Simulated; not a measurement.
**Brucite Ca(OH)₂ (model structure): properties by level of theory**

```csv
level (code),lattice parameter a (Å),c axis length (Å)
PBEsol,3.561,4.766
PBE-D4,3.594,4.832
rVV10,3.599,4.802
HSE06-D3(BJ),3.559,4.749
PBE0-D4,3.571,4.820
```

The program's density-functional and Hartree–Fock values are scalar-relativistic unless marked +SOC, with PAW data made under PBE.

A model structure was made by putting elements into a prototype or built by hand; here it ended with the formula and space group of a phase in our tables.

The program is a code for electronic structure.
